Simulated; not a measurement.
Amorphous silicon nitride (Si45N60), 105 atoms at 2.99 g/cm³, one PBE-relaxed geometry, zone centre. Methods: PBE, scalar-relativistic without spin-orbit coupling; r2SCAN, scalar-relativistic without spin-orbit coupling. Plane waves to 420 eV (r2SCAN 500 eV). At PBE the levels at both edges of the gap are localised (band-tail or defect states), and the nearest spread-out levels lie 3.0 eV apart at the zone centre. All rungs ran without spin polarisation.

The cell was made by melting and quenching with the CHGNet potential and then relaxed with DFT. N atoms were pushed apart under 1.9 Å during the dynamics, to hinder bonds among them. The hot cell started wider than the set density and was brought back towards it in steps. It is the lowest in DFT energy of 2 quenches. It is a model cell: composition and starting density were chosen by hand, and all elements were melted together. No dispersion term was used. Its density started from a set value of 3.05 and ended at 2.99 g/cm³. The quench (nominally 300 K/ps over its main leg) was far faster than any real one, so the model tends to hold more defects than a real film. A cell of this size samples the disorder only roughly. The volume was free in the relaxation, at fixed shape. Stress components on the final sampling reach 5.4 GPa.

The relaxation ran on the zone centre alone. At PBE the gap between localised states is 1.87 eV on a 2×2×2 Γ-centred mesh, and the spacing at the zone centre alone 1.90 eV.

Question: What zone-centre spacing does r2SCAN give, roughly?

Answer: 2.25 eV (+0.34 eV against PBE).

The highest filled and the lowest empty state spread over these numbers of atoms (participation numbers): PBE: 6.3 and 6.9; r2SCAN: 6.2 and 6.6.
